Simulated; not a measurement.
Where the default PAW files enter, the runs use the earlier of the program's two default sets.

Crystal: layered BN (P6_3/mmc, 4 atoms a cell, 9.0 Å³ an atom), stacked with boron above boron and the nitrogen atoms staggered, unlike ordinary hexagonal BN, where boron sits above nitrogen; planes in its conventional cell, with (001) along the layers.

These are r2SCAN (plane waves, PAW) values and carry that method's errors.

The gap is the functional's own, uncorrected, and κ follows it; spin-orbit coupling is left out. Mid-gap values are interpolated between the computed energies.

```csv
plane,area of the cell (Å²),mid-gap κ (1/Å),largest κ in the gap (1/Å)
(100),16.7,0.33,0.34
(001),5.4,…,…
(111),29.4,0.34,0.34
(110),28.9,0.33,0.33
```

**Question.** The slowest decay depends on the direction. Supply the withheld values.

**Answer.** 
- (001), mid-gap κ (1/Å): 0.42
- (001), largest κ in the gap (1/Å): 0.46
